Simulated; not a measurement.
A bare Rh wire along [110], 9 atoms a period, relaxed period 2.651 Å, atoms relaxed at each strain.

```
strain  energy (meV a period)  axial force (nN)
------  ---------------------  ----------------
-0.015                  +36.5             -3.03
+0.015                  +33.2             +2.60
```

Level of theory: PBE (plane waves to 420 eV, PAW). Mesh 1×1×24. No spin polarisation, so a magnetic state wasn't tested. One-dimensional cell, images about 11 Å apart. An idealised model, cut from the bulk lattice. Only distortions within the start's symmetry and period were free. Buckling under compression is shut out by symmetry and the short period. Energies are free energies at a Fermi–Dirac width of 0.05 eV, from the unstrained cell.

Largest distance between nuclei across the axis 7.2 Å.

Question: Work out the axial stiffness dF/dε in two ways, and what it means for a modulus.

Answer: From the forces: (+2.60 − (-3.03))/0.030 = 188 nN. From the energies: (E₊ + E₋)/(ε² c) = 0.0697 eV/(0.015² × 2.651 Å) = 116.9 eV/Å = 187 nN. The two agree to within 1 %. A modulus needs an area, which is a convention at this size: a disc as wide as the nuclei (7.2 Å) gives 462 GPa, one 2.5 Å wider 254 GPa.
